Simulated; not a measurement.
**wurtzite GaN: the defect C_N+O_N**

The numbers are results of PBE, PAW (plane waves to 420 eV), not measurements. The supercell holds 96 host sites (3×2×2 repeats of the orthorhombic cell), with a 2×2×2 shifted k-point sampling for the final energies. Sites at the start: the N site; N 3.22 Å away. Finite-size correction: monopole term and site-potential alignment. Dielectric constants: PBE linear response of the host. Host gap at this level: 1.71 eV. A cell of this size leaves errors of a few tenths of an eV. PBE underestimates the host's gap, which shifts levels and can delocalise carriers. Spin–orbit coupling is left out. Each state is the lowest found from its start.

| charge | moment (μB) | largest move off a lattice site (Å) | image correction with alignment (eV) |
|---|---|---|---|
| +1* | 1.0 | 0.09 | – |
| 0 | not spin-polarised | 0.11 | 0 |
| −1* | quenched | 0.10 | – |

* At this level the carrier isn't localised at the defect: at charge +1 holes occupy the valence band; at charge −1 electrons occupy the conduction band. This cell gives such a state no level. That doesn't rule out a deep level, since PBE can spread out a hole that is really bound to the carbon atom.

Starting moments that weren't kept: charge −1 began with 1 μB and ended with 0.0.

Flagged in the runs: a host whose relaxation on this sampling wasn't shown to rest.

All states together cost around 100 core-minutes (rough).
